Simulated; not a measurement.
Adsorption energy and surface dipole of Cl on the 1x1 (001) surface of tetragonal WSi2 (cut with top plane Si), one in a 2x2 cell, started at the site 'top Si', worked from the runs' numbers; total energies count from the potentials' own zero.

Level of theory: RPBE, at the PBE geometry (plane waves to 420 eV, PAW).

Slab: 25 atoms, 6.4 Å thick at the start under the adsorbate (thin: gaps and levels are the slab's own); k 5x5x1, smearing 0.1 eV, dipole-corrected; single point; on the structure that PBE left under its start's symmetry; no spin, no spin-orbit, no U, no dispersion correction. At the end it is bonded to Si. In PBE it is, or lies within 0.03 eV of, the lowest of the starts that converged; the order may differ at this level.

```csv
quantity,value
slab with the adsorbate,-94483.642 eV
"clean slab, same cell and mesh",-93398.249 eV
"reference, ½ Cl2(g)",-1083.309 eV
area of the cell,41.71 Å²
change of the step from the bottom to the top vacuum level,0.517 eV
```

Question: What is the adsorption energy against this reference?

Answer: E(slab + adsorbate) − E(slab) − E(reference) = -2.08 eV, so in this state the adsorbate is more stable than in the reference, at a coverage of 2.40 a nm².

Question: What dipole does adsorption add to the slab along the outward normal (Helmholtz relation, ε₀ = 0.005526 e/(V·Å))?

Answer: p = −ε₀·A·ΔV = -0.119 e·Å = -0.57 D; its negative end points to the vacuum, which raises the vacuum level.
